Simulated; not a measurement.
# Formation energy of Si2N2O (Cmc2₁) from the elements: levels of theory

Consider the formation energy of Si2N2O (Cmc2₁) from the elements. Reaction: 2 Si (diamond) + 1/2 O2 (gas) + N2 (gas) → Si2N2O (Cmc2₁). The sign is products less reactants. The value is per atom of the solid.

Si2N2O (Cmc2₁), 10 atoms in the cell. Conventional cell: a = 8.9629 Å, b = 5.5481 Å, c = 4.8964 Å, α = β = γ = 90.00°.

Method: PAW, neutral cells at 0 K with nuclei at rest, on structures from PBE. The program runs with its PAW set soft_1. Other levels take these structures. HSE06 runs on coarser k-point meshes, mended by the PBE difference between the two meshes. The lattices are those relaxed with PBE, so at other levels the solids can be strained, which adds to the spread. A dispersion term (D3(BJ), or D4 for r2SCAN) was computed beside these levels and is taken off wherever the name lacks it. Space groups of crystals are read within 0.01 Å.

```
Functional    value (eV/atom)
------------  ---------------
PBE                     -1.61
PBE+D3(BJ)              -1.67
LDA                     -1.96
PBEsol                      ?
RPBE                    -1.45
HSE06+D3(BJ)            -1.79
```

Question: What belongs in the gaps?

Answer: 
- PBEsol, value (eV/atom): -1.73

The levels shown span 0.51 eV/atom, from LDA (-1.96) to RPBE (-1.45).

Rough cost of one single point on Si2N2O (Cmc2₁), against PBEsol's on the same shared machine and with each level's own mesh and cutoff: HSE06 about 5 times (HSE06 on a 4×5×5 mesh, the others on 8×8×8).
